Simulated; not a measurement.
The reference is BAs in the zinc blende structure (space group F-43m, No. 216; a = 4.809 Å). Axes: x, y, z lie along the cube axes.

Calculations: PBE, scalar-relativistic without spin-orbit coupling.

It is then changed as follows: uniaxial strain ε_zz = +2.50 %, all other strain components held at zero, atoms relaxed at fixed cell.

**Question.** What does the calculation give for the stress after the change?

**Answer.** The stress (xx, yy, zz, yz, xz, xy; compression positive) amounts to (-1.39, -1.39, -6.47, 0.00, 0.00, 0.00) GPa.

**Question.** What does the calculation give for the energy relative to the base after the change?

**Answer.** The energy increases by 7.1 meV/atom.

Stability against distortions was not tested.
